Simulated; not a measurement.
**A worked fit of the energy of slabs against their depth, with one run withheld: a (110) slab of BAs (cut from a parent of space group no. 216; 16 atoms in the cell)**

```
AsB
1.0
    4.76566     0.00000     0.00000
    0.00000     3.36983     0.00000
    0.00000     0.00000    25.79439
As B
8 8
Cartesian
  1.19141   2.52737   7.00000
  3.57424   0.84246   8.68489
  1.19141   2.52737  10.36988
  3.57424   0.84246  12.05480
  1.19141   2.52737  13.73969
  3.57424   0.84246  15.42460
  1.19141   2.52737  17.10949
  3.57424   0.84246  18.79438
  0.00000   2.52737   8.68489
  2.38283   0.84246   7.00000
  0.00000   2.52737  12.05480
  2.38283   0.84246  10.36988
  0.00000   2.52737  15.42460
  2.38283   0.84246  13.73969
  0.00000   2.52737  18.79438
  2.38283   0.84246  17.10949
```
(The smallest cell of the table.)

Method of the run: PBE, PAW files (plane waves).

Base settings: basis.ecutwfc = 30.9 Ry; kpoints.mp_grid.grid = 3 5 1; hamiltonian.xc = pbe; hamiltonian.pseudopotentials = {kind: paw} (the program's default PAW files); scf.occupations.method = fermi_dirac; scf.occupations.width = 0.0015 Ry.

The starting cell has typed, rounded lattice constants, without a prior relaxation at this level. The slab is cut from that crystal, and its faces are unrelaxed. Its lattice was rescaled by up to half a per cent. Spin polarisation is off, though cut faces can carry moments; the slab shows no gap. Forces in the cell shown exceed 1 eV/Å. Without a gap this mesh is coarse (it stands for a supercell whose shortest in-plane vector is 14 Å).

Deep slabs follow E = 2Aγ + N·e, so a straight line through E against N gives the surface energy without a separate bulk run; a round N·e is taken off to keep the numbers short. The area A is 16.059 Å².

| atoms N | E − N·(-2505.918 eV) (eV) |
|---|---|
| 16 | 2.5514 |
| 20 | ? |
| 24 | 1.5286 |
| 28 | 1.0170 |
| 36 | -0.0050 |

Q: Fit the line to the 4 rows given and predict the withheld one.

A: Means: x̄ = 26.000, ȳ = 1.2730. Σ(x − x̄)(y − ȳ) = -26.59 and Σ(x − x̄)² = 208.0, so b = -0.1278 and a = ȳ − b·x̄ = 4.5958; γ = a/2A = 2.293 J/m² (unrelaxed) and e = -2506.0458 eV per atom. The largest residual of the fitted rows is 0.00040. At x = 20 the line gives 2.0398 eV. The run gave 2.0409 eV, a miss of 0.0011 eV. The table is a window of a longer ladder. The rows were chosen because the form fits them, the withheld one included, so this shows the method and is no test of the form.

Left out of this page: 2 runs of the series outside the window shown, repeating another row's setting, or not comparable.

Keys are those of the program.
